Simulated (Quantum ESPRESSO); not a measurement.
**Quantum ESPRESSO run on SrICl (Pnma, 12 atoms in the cell): self-consistent single point**

Computed with PBEsol, PseudoDojo standard norm-conserving (PBESOL) pseudopotentials (plane waves; Quantum ESPRESSO).

Input:

```fortran
&CONTROL
   calculation = 'scf'
   prefix = 'run'
   outdir = './work'
   pseudo_dir = './'
   tprnfor = .true.
   tstress = .true.
/
&SYSTEM
   ibrav = 0
   nat = 12
   ntyp = 3
   ecutwfc = 70
   occupations = 'fixed'
   nbnd = 52
/
&ELECTRONS
   conv_thr = 1.0d-10
   mixing_beta = 0.3
/
ATOMIC_SPECIES
Sr    87.6200  Sr.upf
I    126.9045  I.upf
Cl    35.4500  Cl.upf
ATOMIC_POSITIONS {crystal}
Sr    0.186440000    0.250000000    0.129580000
Sr    0.813560000    0.750000000    0.870420000
Sr    0.313560000    0.750000000    0.629580000
Sr    0.686440000    0.250000000    0.370420000
I     0.001660000    0.250000000    0.675750000
I     0.998340000    0.750000000    0.324250000
I     0.498340000    0.750000000    0.175750000
I     0.501660000    0.250000000    0.824250000
Cl    0.347090000    0.250000000    0.450090000
Cl    0.652910000    0.750000000    0.549910000
Cl    0.152910000    0.750000000    0.950090000
Cl    0.847090000    0.250000000    0.049910000
K_POINTS {automatic}
3 6 3  0 0 0
CELL_PARAMETERS {bohr}
  15.965105499     0.000000000     0.000000000
   0.000000000     8.577561366     0.000000000
   0.000000000     0.000000000    19.543245225
```

Log, with long lists cut:

```
     Message from routine setup:
     using ibrav=0 with symmetry is DISCOURAGED, use correct ibrav instead
     G-vector sticks info
     --------------------
     sticks:   dense  smooth     PW     G-vecs:    dense   smooth      PW
     Sum        3053    3053    835               211773   211773   30449

     bravais-lattice index     =            0
     lattice parameter (alat)  =      15.9651  a.u.
     unit-cell volume          =    2676.2847 (a.u.)^3
     number of atoms/cell      =           12
     number of atomic types    =            3
     number of electrons       =        96.00
     number of Kohn-Sham states=           52
     kinetic-energy cutoff     =      70.0000  Ry
     charge density cutoff     =     280.0000  Ry
     scf convergence threshold =      1.0E-10
     mixing beta               =       0.3000
     number of iterations used =            8  plain     mixing
     Exchange-correlation= PBESOL
                           (   1   4  10   8   0   0   0)

     crystal axes: (cart. coord. in units of alat)
               a(1) = (   1.000000   0.000000   0.000000 )
               a(2) = (   0.000000   0.537269   0.000000 )
               a(3) = (   0.000000   0.000000   1.224123 )

     reciprocal axes: (cart. coord. in units 2 pi/alat)
               b(1) = (  1.000000  0.000000  0.000000 )
               b(2) = (  0.000000  1.861264  0.000000 )
               b(3) = (  0.000000  0.000000  0.816912 )

     ./Sr.upf
     Pseudo is Norm-conserving + core correction, Zval = 10.0
     Using radial grid of 1834 points,  6 beta functions with:

     ./I.upf
     Pseudo is Norm-conserving + core correction, Zval =  7.0
     Using radial grid of 1182 points,  8 beta functions with:

     ./Cl.upf
     Pseudo is Norm-conserving + core correction, Zval =  7.0
     Using radial grid of 1028 points,  6 beta functions with:

     atomic species   valence    mass     pseudopotential
     Sr               10.00    87.62000     Sr( 1.00)
     I                 7.00   126.90450     I ( 1.00)
     Cl                7.00    35.45000     Cl( 1.00)

      8 Sym. Ops., with inversion, found ( 6 have fractional translation)

   Cartesian axes

     site n.     atom                  positions (alat units)
         1        Sr     tau(   1) = (   0.1864400   0.1343173   0.1586218  )
         2        Sr     tau(   2) = (   0.8135600   0.4029520   1.0655007  )
         3        Sr     tau(   3) = (   0.3135600   0.4029520   0.7706831  )
         4        Sr     tau(   4) = (   0.6864400   0.1343173   0.4534395  )
         5        I      tau(   5) = (   0.0016600   0.1343173   0.8272008  )
         6        I      tau(   6) = (   0.9983400   0.4029520   0.3969217  )
         7        I      tau(   7) = (   0.4983400   0.4029520   0.2151395  )
         8        I      tau(   8) = (   0.5016600   0.1343173   1.0089830  )
         9        Cl     tau(   9) = (   0.3470900   0.1343173   0.5509653  )
        10        Cl     tau(  10) = (   0.6529100   0.4029520   0.6731572  )
        11        Cl     tau(  11) = (   0.1529100   0.4029520   1.1630266  )
        12        Cl     tau(  12) = (   0.8470900   0.1343173   0.0610960  )

     number of k points=    16
                       cart. coord. in units 2pi/alat
        k(    1) = (   0.0000000   0.0000000   0.0000000), wk =   0.0370370
        k(    2) = (   0.0000000   0.0000000   0.2723039), wk =   0.0740741
        k(    3) = (   0.0000000   0.3102107   0.0000000), wk =   0.0740741
   [... 13 lines left out ...]

     Dense  grid:   211773 G-vectors     FFT dimensions: (  90,  48, 108)

     Initial potential from superposition of free atoms

     starting charge      95.9686, renormalised to      96.0000

     Self-consistent Calculation

     iteration #  1     ecut=    70.00 Ry     beta= 0.30
     Davidson diagonalization with overlap
     ethr =  1.00E-02,  avg # of iterations =  7.1

     Threshold (ethr) on eigenvalues was too large:
     Diagonalizing with lowered threshold

     Davidson diagonalization with overlap
     ethr =  2.92E-04,  avg # of iterations =  9.7

     total energy              =    -509.90830575 Ry
     estimated scf accuracy    <       0.21332474 Ry

     iteration #  2     ecut=    70.00 Ry     beta= 0.30
     Davidson diagonalization with overlap
     ethr =  2.22E-04,  avg # of iterations =  2.7

     total energy              =    -509.92016675 Ry
     estimated scf accuracy    <       0.04029623 Ry

     iteration #  3     ecut=    70.00 Ry     beta= 0.30
     Davidson diagonalization with overlap
     c_bands:  1 eigenvalues not converged
     c_bands:  1 eigenvalues not converged
     c_bands:  2 eigenvalues not converged
     ethr =  4.20E-05,  avg # of iterations = 13.1

     total energy              =    -509.92913416 Ry
     estimated scf accuracy    <       0.00642674 Ry

   [... 8 blocks of this kind left out ...]

     iteration # 12     ecut=    70.00 Ry     beta= 0.30
     Davidson diagonalization with overlap
     ethr =  5.65E-12,  avg # of iterations =  3.0

     total energy              =    -509.93029791 Ry
     estimated scf accuracy    <          1.2E-09 Ry

     iteration # 13     ecut=    70.00 Ry     beta= 0.30
     Davidson diagonalization with overlap
     ethr =  1.23E-12,  avg # of iterations =  2.0

     End of self-consistent calculation

          k = 0.0000 0.0000 0.0000 ( 26513 PWs)   bands (ev):

   -29.9094 -29.9084 -29.9073 -29.9067 -12.1036 -12.0434 -12.0150 -12.0018
   -11.9688 -11.9333 -11.9058 -11.8955 -11.8950 -11.8884 -11.8824 -11.8789
    -9.6130  -9.4758  -9.4398  -9.3984  -6.9613  -6.8724  -6.8485  -6.7124
     1.0625   1.1400   1.2747   1.3735   1.5898   1.7009   1.7358   1.7709
     1.7858   2.1291   2.1932   2.2910   2.5368   2.9808   3.0560   3.2182
     3.2388   3.3666   3.5512   3.5656   3.6688   3.7427   4.0319   4.1380
     7.8100   8.0408   8.6147   9.1942

          k = 0.0000 0.0000 0.2723 ( 26488 PWs)   bands (ev):

   -29.9092 -29.9087 -29.9071 -29.9068 -12.0906 -12.0616 -12.0086 -12.0007
   -11.9615 -11.9440 -11.9031 -11.8981 -11.8937 -11.8906 -11.8810 -11.8795
    -9.5801  -9.5122  -9.4278  -9.4064  -6.9566  -6.9276  -6.7807  -6.7281
     1.0393   1.0676   1.2506   1.3497   1.5880   1.6490   1.7096   1.7269
     2.0523   2.1615   2.1628   2.2412   2.8301   2.9770   3.1487   3.1985
     3.2846   3.3917   3.5417   3.5776   3.6692   3.6772   3.8061   3.9054
     8.0182   8.3895   8.6146   8.8269

   [... 14 blocks of this kind left out ...]

     highest occupied, lowest unoccupied level (ev):     4.1380    7.8100

!    total energy              =    -509.93029791 Ry
     estimated scf accuracy    <          4.7E-11 Ry

     The total energy is the sum of the following terms:
     one-electron contribution =    -101.43714723 Ry
     hartree contribution      =      84.20905215 Ry
     xc contribution           =    -133.91591047 Ry
     ewald contribution        =    -358.78629236 Ry

     convergence has been achieved in  13 iterations

     Forces acting on atoms (cartesian axes, Ry/au):

     atom    1 type  1   force =     0.00039321   -0.00000000   -0.00198615
     atom    2 type  1   force =    -0.00039321   -0.00000000    0.00198615
     atom    3 type  1   force =    -0.00039321    0.00000000   -0.00198615
     atom    4 type  1   force =     0.00039321    0.00000000    0.00198615
     atom    5 type  2   force =    -0.00192455    0.00000000   -0.00037585
     atom    6 type  2   force =     0.00192455    0.00000000    0.00037585
     atom    7 type  2   force =     0.00192455   -0.00000000   -0.00037585
     atom    8 type  2   force =    -0.00192455   -0.00000000    0.00037585
     atom    9 type  3   force =     0.00235386   -0.00000000    0.00014812
     atom   10 type  3   force =    -0.00235386    0.00000000   -0.00014812
     atom   11 type  3   force =    -0.00235386    0.00000000    0.00014812
     atom   12 type  3   force =     0.00235386   -0.00000000   -0.00014812

     Total force =     0.007350     Total SCF correction =     0.000018

          total   stress  (Ry/bohr**3)                   (kbar)     P=      -17.61
  -0.00012150   0.00000000   0.00000000          -17.87        0.00        0.00
   0.00000000  -0.00011588   0.00000000            0.00      -17.05        0.00
   0.00000000   0.00000000  -0.00012182            0.00        0.00      -17.92

   JOB DONE.
```

The run converged in 13 iterations.

The starting cell comes from a database of computed structures (which also holds hypothetical and non-ambient phases and stackings), without a prior relaxation at this level. Spin-orbit coupling is off.

Cost on one core of a shared machine: roughly 10 min.
